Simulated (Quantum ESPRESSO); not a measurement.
Input and output of a self-consistent single point for LiLaO3 (Pm-3m, 5 atoms in the cell) (Quantum ESPRESSO)

Computed with PBEsol, GBRV 1.5 ultrasoft (PBESOL) pseudopotentials (plane waves; Quantum ESPRESSO).

This input was run:

```fortran
&control
    calculation = 'scf'
    prefix = 'run'
    outdir = './out'
    pseudo_dir = './'
    tprnfor = .true.
    tstress = .true.
/
&system
    ibrav = 0
    nat = 5
    ntyp = 3
    ecutwfc = 40
    ecutrho = 200
    occupations = 'smearing'
    smearing = 'fd'
    degauss = 0.0073499
/
&electrons
    conv_thr = 1.0d-10
/
ATOMIC_SPECIES
Li     6.9400  li_pbesol_v1.4.uspp.F.UPF
La   138.9055  la_pbesol_v1.uspp.F.UPF
O     15.9990  o_pbesol_v1.2.uspp.F.UPF
CELL_PARAMETERS angstrom
   3.82263000     0.00000000     0.00000000
   0.00000000     3.82263000     0.00000000
   0.00000000     0.00000000     3.82263000
ATOMIC_POSITIONS alat
Li    0.50000000    0.50000000    0.50000000
La    0.00000000    0.00000000    0.00000000
O     0.50000000    0.50000000    0.00000000
O     0.00000000    0.50000000    0.50000000
O     0.50000000    0.00000000    0.50000000
K_POINTS automatic
6 6 6  0 0 0
```

Output (repeated stretches shortened):

```
     Message from routine setup:
     using ibrav=0 with symmetry is DISCOURAGED, use correct ibrav instead
     G-vector sticks info
     --------------------
     sticks:   dense  smooth     PW     G-vecs:    dense   smooth      PW
     Sum         829     665    213                17941    12965    2301

     bravais-lattice index     =            0
     lattice parameter (alat)  =       7.2237  a.u.
     unit-cell volume          =     376.9497 (a.u.)^3
     number of atoms/cell      =            5
     number of atomic types    =            3
     number of electrons       =        32.00
     number of Kohn-Sham states=           20
     kinetic-energy cutoff     =      40.0000  Ry
     charge density cutoff     =     200.0000  Ry
     scf convergence threshold =      1.0E-10
     mixing beta               =       0.7000
     number of iterations used =            8  plain     mixing
     Exchange-correlation= SLA  PW   PSX  PSC
                           (   1   4  10   8   0   0   0)

     crystal axes: (cart. coord. in units of alat)
               a(1) = (   1.000000   0.000000   0.000000 )
               a(2) = (   0.000000   1.000000   0.000000 )
               a(3) = (   0.000000   0.000000   1.000000 )

     reciprocal axes: (cart. coord. in units 2 pi/alat)
               b(1) = (  1.000000  0.000000  0.000000 )
               b(2) = (  0.000000  1.000000  0.000000 )
               b(3) = (  0.000000  0.000000  1.000000 )

     ./li_pbesol_v1.4.uspp.F.UPF
     Pseudo is Ultrasoft, Zval =  3.0
     Using radial grid of  751 points,  5 beta functions with:
     Q(r) pseudized with 10 coefficients,  rinner =    1.150   1.150   1.150

     ./la_pbesol_v1.uspp.F.UPF
     Pseudo is Ultrasoft + core correction, Zval = 11.0
     Using radial grid of  995 points,  8 beta functions with:
     Q(r) pseudized with  8 coefficients,  rinner =    1.700   1.700   1.700
                                                       1.700   1.700   1.700
                                                       1.700

     ./o_pbesol_v1.2.uspp.F.UPF
     Pseudo is Ultrasoft + core correction, Zval =  6.0
     Using radial grid of  737 points,  5 beta functions with:
     Q(r) pseudized with  8 coefficients,  rinner =    0.900   0.900   0.900
                                                       0.900   0.900

     atomic species   valence    mass     pseudopotential
     Li                3.00     6.94000     Li( 1.00)
     La               11.00   138.90550     La( 1.00)
     O                 6.00    15.99900     O ( 1.00)

     48 Sym. Ops., with inversion, found

   Cartesian axes

     site n.     atom                  positions (alat units)
         1        Li     tau(   1) = (   0.5000000   0.5000000   0.5000000  )
         2        La     tau(   2) = (   0.0000000   0.0000000   0.0000000  )
         3        O      tau(   3) = (   0.5000000   0.5000000   0.0000000  )
         4        O      tau(   4) = (   0.0000000   0.5000000   0.5000000  )
         5        O      tau(   5) = (   0.5000000   0.0000000   0.5000000  )

     number of k points=    20  Fermi-Dirac smearing, width (Ry)=  0.0073
                       cart. coord. in units 2pi/alat
        k(    1) = (   0.0000000   0.0000000   0.0000000), wk =   0.0092593
        k(    2) = (   0.0000000   0.0000000   0.1666667), wk =   0.0555556
        k(    3) = (   0.0000000   0.0000000   0.3333333), wk =   0.0555556
   [... 17 lines left out ...]

     Dense  grid:    17941 G-vectors     FFT dimensions: (  36,  36,  36)

     Smooth grid:    12965 G-vectors     FFT dimensions: (  30,  30,  30)

     Initial potential from superposition of free atoms

     starting charge      31.5198, renormalised to      32.0000

     negative rho (up, down):  7.668E-02 0.000E+00

     Self-consistent Calculation

     iteration #  1     ecut=    40.00 Ry     beta= 0.70
     Davidson diagonalization with overlap
     ethr =  1.00E-02,  avg # of iterations =  1.6

     negative rho (up, down):  7.426E-02 0.000E+00

     total energy              =    -213.32476522 Ry
     estimated scf accuracy    <       0.38454885 Ry

     iteration #  2     ecut=    40.00 Ry     beta= 0.70
     Davidson diagonalization with overlap
     ethr =  1.20E-03,  avg # of iterations =  5.8

     negative rho (up, down):  5.196E-02 0.000E+00

     total energy              =    -213.32978055 Ry
     estimated scf accuracy    <       0.87390503 Ry

     iteration #  3     ecut=    40.00 Ry     beta= 0.70
     Davidson diagonalization with overlap
     ethr =  1.20E-03,  avg # of iterations =  4.0

     negative rho (up, down):  5.760E-02 0.000E+00

     total energy              =    -213.52394340 Ry
     estimated scf accuracy    <       0.00568617 Ry

   [... 8 blocks of this kind left out ...]

     iteration # 12     ecut=    40.00 Ry     beta= 0.70
     Davidson diagonalization with overlap
     ethr =  2.33E-11,  avg # of iterations =  3.4

     negative rho (up, down):  6.051E-02 0.000E+00

     total energy              =    -213.52768554 Ry
     estimated scf accuracy    <          2.3E-10 Ry

     iteration # 13     ecut=    40.00 Ry     beta= 0.70
     Davidson diagonalization with overlap
     ethr =  7.31E-13,  avg # of iterations =  5.0

     negative rho (up, down):  6.051E-02 0.000E+00

     End of self-consistent calculation

          k = 0.0000 0.0000 0.0000 (  1575 PWs)   bands (ev):

   -32.0792 -21.4343  -7.8924  -6.4697  -6.4697  -4.8885  -4.8885  -4.8885
     5.8996   5.8996   5.8996   7.7208   7.7208   7.7208   9.2177   9.2177
     9.2177  12.6149  12.6149  13.7453

          k = 0.0000 0.0000 0.1667 (  1615 PWs)   bands (ev):

   -32.0787 -21.4158  -8.0354  -6.7575  -6.4540  -4.8529  -4.8529  -4.4950
     5.8380   5.8380   6.0394   7.3779   7.6001   7.6001   8.8720   9.0723
     9.0723  12.9677  13.0823  13.7180

   [... 18 blocks of this kind left out ...]

     the Fermi energy is     8.8690 ev

!    total energy              =    -213.52768554 Ry
     estimated scf accuracy    <          4.4E-11 Ry
     smearing contrib. (-TS)   =      -0.01418201 Ry
     internal energy E=F+TS    =    -213.51350353 Ry

     The total energy is F=E-TS. E is the sum of the following terms:
     one-electron contribution =     -15.92756354 Ry
     hartree contribution      =      27.65324016 Ry
     xc contribution           =     -73.64583655 Ry
     ewald contribution        =    -151.59334361 Ry

     convergence has been achieved in  13 iterations

     negative rho (up, down):  6.051E-02 0.000E+00

     Forces acting on atoms (cartesian axes, Ry/au):

     atom    1 type  1   force =     0.00000000    0.00000000    0.00000000
   [... zero for the other atoms too ...]

     Total force =     0.000000     Total SCF correction =     0.000000

     negative rho (up, down):  6.051E-02 0.000E+00
          total   stress  (Ry/bohr**3)                   (kbar)     P=      -74.65
  -0.00050746   0.00000000   0.00000000          -74.65        0.00        0.00
   0.00000000  -0.00050746   0.00000000            0.00      -74.65        0.00
   0.00000000   0.00000000  -0.00050746            0.00        0.00      -74.65

   JOB DONE.
```

The run converged in 13 iterations. It was done without spin polarisation. Li⁺ and La³⁺ can't fill the oxygen 2p bands, and the holes left there could carry a magnetic moment, so a spin-polarised state may lie lower; none was tried.

The starting cell comes from a database of computed structures (which also holds hypothetical and non-ambient phases and stackings), without a prior relaxation at this level. With a pressure of about -7 GPa the cell is away from its equilibrium volume at this level.

Cost on one core of a shared machine: roughly 30 s.
